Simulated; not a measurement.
# zinc-blende BN: the defect Si on the B site

Calculation: PBE, PAW (plane waves to 420 eV). A 2×2×2 supercell of 64 sites was used; the energies come from a 2×2×2 shifted sampling of its zone. Site at the start: the B site. Charged cells carry a point-charge image correction with potential alignment at far atoms. Dielectric constants: PBE linear response of the host. Host gap at this level: 4.46 eV. These values are not converged in cell size to better than tenths of an eV. Levels are measured in PBE's own, too narrow, gap. Spin–orbit coupling is left out. Each state is the lowest found from its start.

Formation energies E_f are given with the Fermi level at the valence-band maximum. Chemical conditions: N-rich (Δμ(B) = -2.35 eV, Δμ(Si) = -2.47 eV, bounded by beta Si3N4; only phases computed here count, gases as isolated molecules at 0 K). Reference phases: B: alpha boron, Si: silicon.

```csv
charge,moment (μB),largest move off a lattice site (Å),image correction with alignment (eV),"E_f, N-rich (eV)"
+1,not spin-polarised,0.12,0.62,1.07
0*,1.0,0.15,–,–
−1†,not spin-polarised,0.53,-0.05,–
```

* At this level the carrier isn't localised at the defect: at charge 0 electrons occupy the conduction band. Such a state is shallow or no state of the defect, and this cell gives it no level.

† Not settled in this cell, so no level is given: charge −1: a large or scattered potential alignment, level within 0.1 eV of a band edge or past it.

Only one start was run for each charge, so lower-lying distortions aren't ruled out.

Flagged in the runs: a doubtful potential alignment, a strain field that reaches the edge of the cell.
